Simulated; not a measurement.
System: Hf vacancy in HfC (Fm-3m) (neutral cell). Computed with PBE, PAW (plane waves to 420 eV).

64-site cell at the relaxed PBE lattice, a 2×2×2 k-point mesh shifted by half a step, smearing 0.10 eV, spin-restricted, no finite-size correction. Energies are static. Spin-orbit coupling is left out. Forms of the defect that were not tried may lie lower. The start lies 0.51 eV above the lowest site run (PBE).

Barriers: single points on a 3×3×3 k-point mesh shifted by half a step at the bands' geometries.

Relaxed starting cell (atoms counted from 1):

```yaml
crystal:
  lattice:
    - [9.30292, 0.00000, 0.00000]
    - [0.00000, 9.30292, 0.00000]
    - [0.00000, 0.00000, 9.30292]
  atoms:
    - { symbol: Hf, position: [0.99987, 0.99980, 0.50053] }
    - { symbol: Hf, position: [0.99988, 0.49978, 0.00056] }
    - { symbol: Hf, position: [0.99989, 0.49979, 0.50057] }
    - { symbol: Hf, position: [0.49980, 0.99985, 0.00053] }
    - { symbol: Hf, position: [0.49987, 0.99985, 0.50055] }
    - { symbol: Hf, position: [0.49991, 0.49988, 0.00055] }
    - { symbol: Hf, position: [0.49990, 0.49986, 0.50054] }
    - { symbol: C, position: [0.26028, 0.99988, 0.00058] }
    - { symbol: C, position: [0.25007, 0.99985, 0.50058] }
    - { symbol: C, position: [0.25006, 0.49986, 0.00054] }
    - { symbol: C, position: [0.24975, 0.49985, 0.50054] }
    - { symbol: C, position: [0.73948, 0.99985, 0.00056] }
    - { symbol: C, position: [0.74977, 0.99985, 0.50058] }
    - { symbol: C, position: [0.74977, 0.49984, 0.00053] }
    - { symbol: C, position: [0.75005, 0.49984, 0.50054] }
    - { symbol: Hf, position: [0.99988, 0.24756, 0.24845] }
    - { symbol: Hf, position: [0.99987, 0.24759, 0.75283] }
    - { symbol: Hf, position: [0.99990, 0.75193, 0.24838] }
    - { symbol: Hf, position: [0.99989, 0.75194, 0.75271] }
    - { symbol: Hf, position: [0.49988, 0.24954, 0.25024] }
    - { symbol: Hf, position: [0.49985, 0.24952, 0.75087] }
    - { symbol: Hf, position: [0.49990, 0.75018, 0.25022] }
    - { symbol: Hf, position: [0.49989, 0.75014, 0.75088] }
    - { symbol: C, position: [0.24919, 0.24916, 0.24985] }
    - { symbol: C, position: [0.24920, 0.24915, 0.75125] }
    - { symbol: C, position: [0.24922, 0.75057, 0.24985] }
    - { symbol: C, position: [0.24921, 0.75055, 0.75126] }
    - { symbol: C, position: [0.75060, 0.24914, 0.24984] }
    - { symbol: C, position: [0.75059, 0.24915, 0.75124] }
    - { symbol: C, position: [0.75064, 0.75057, 0.24984] }
    - { symbol: C, position: [0.75062, 0.75056, 0.75125] }
    - { symbol: Hf, position: [0.24764, 0.99985, 0.24834] }
    - { symbol: Hf, position: [0.24765, 0.99985, 0.75270] }
    - { symbol: Hf, position: [0.24958, 0.49985, 0.25021] }
    - { symbol: Hf, position: [0.24955, 0.49984, 0.75086] }
    - { symbol: Hf, position: [0.75202, 0.99983, 0.24835] }
    - { symbol: Hf, position: [0.75199, 0.99983, 0.75269] }
    - { symbol: Hf, position: [0.75023, 0.49984, 0.25022] }
    - { symbol: Hf, position: [0.75019, 0.49982, 0.75089] }
    - { symbol: C, position: [0.99993, 0.99983, 0.26095] }
    - { symbol: C, position: [0.99992, 0.99986, 0.74016] }
    - { symbol: C, position: [0.99991, 0.49984, 0.25069] }
    - { symbol: C, position: [0.99989, 0.49986, 0.75038] }
    - { symbol: C, position: [0.49992, 0.99988, 0.25072] }
    - { symbol: C, position: [0.49991, 0.99986, 0.75042] }
    - { symbol: C, position: [0.49992, 0.49990, 0.25039] }
    - { symbol: C, position: [0.49990, 0.49986, 0.75071] }
    - { symbol: Hf, position: [0.24769, 0.24773, 0.00057] }
    - { symbol: Hf, position: [0.24957, 0.24956, 0.50056] }
    - { symbol: Hf, position: [0.24770, 0.75205, 0.00054] }
    - { symbol: Hf, position: [0.24959, 0.75016, 0.50054] }
    - { symbol: Hf, position: [0.75202, 0.24764, 0.00056] }
    - { symbol: Hf, position: [0.75020, 0.24953, 0.50056] }
    - { symbol: Hf, position: [0.75209, 0.75206, 0.00054] }
    - { symbol: Hf, position: [0.75024, 0.75015, 0.50055] }
    - { symbol: C, position: [0.99987, 0.26023, 0.00056] }
    - { symbol: C, position: [0.99988, 0.25001, 0.50055] }
    - { symbol: C, position: [0.99993, 0.73944, 0.00053] }
    - { symbol: C, position: [0.99992, 0.74970, 0.50056] }
    - { symbol: C, position: [0.49988, 0.25001, 0.00055] }
    - { symbol: C, position: [0.49989, 0.24971, 0.50054] }
    - { symbol: C, position: [0.49991, 0.74972, 0.00054] }
    - { symbol: C, position: [0.49991, 0.75000, 0.50055] }
```

End state 1 differs by these moves (Å; atoms that move under 0.08 Å are left out):

```tsv
atom	element	Δx	Δy	Δz
8	C	-0.10	0.01	0.01
12	C	0.10	0.01	0.01
16	Hf	0.00	-2.28	-2.28
24	C	0.10	0.01	0.01
28	C	-0.10	0.01	0.01
40	C	0.00	-0.10	-0.10
41	C	0.00	0.00	0.10
42	C	0.00	0.10	0.00
56	C	0.00	-0.10	-0.10
57	C	0.00	0.00	0.10
58	C	0.00	0.10	0.00
```

Problem. Give the forward and backward barriers to end state 1 at the level PBE, PAW.

Solution. forward 5.68 eV, backward 5.68 eV; at the saddle point atom 16 has neighbours 2 C at 2.03, 2 C at 2.57 Å. The saddle point's order was not checked, and it lies on a symmetry element of the cell, where a band can be held.
